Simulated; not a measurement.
We consider MgO₂H₂ (P-3m1, No. 164), described by PBE (PAW).

Settings: plane-wave cutoff 520 eV, 12×12×8 k mesh (along the axes of the cell as run), Fermi–Dirac smearing 0.01 eV, scalar-relativistic PAW data made under PBE.

The cell is scaled about its equilibrium volume:

Shape and atoms are relaxed at each volume.

```csv
V (Å³/atom),P (GPa),direct gap at Γ (eV),c (Å),a (Å)
8.178,1.49,4.364,4.695,3.171
8.349,0.66,4.255,4.762,3.182
8.519,0.00,4.150,4.832,3.191
8.689,-0.48,4.048,4.907,3.197
8.860,-0.84,3.949,4.987,3.203
```

A straight line through the gaps at Γ against ln V gives a volume deformation potential dE_g(Γ)/d ln V of -5.2 eV: the gap at Γ widens under compression.

Note: the bulk modulus comes from volumes at which shape and atoms were relaxed.
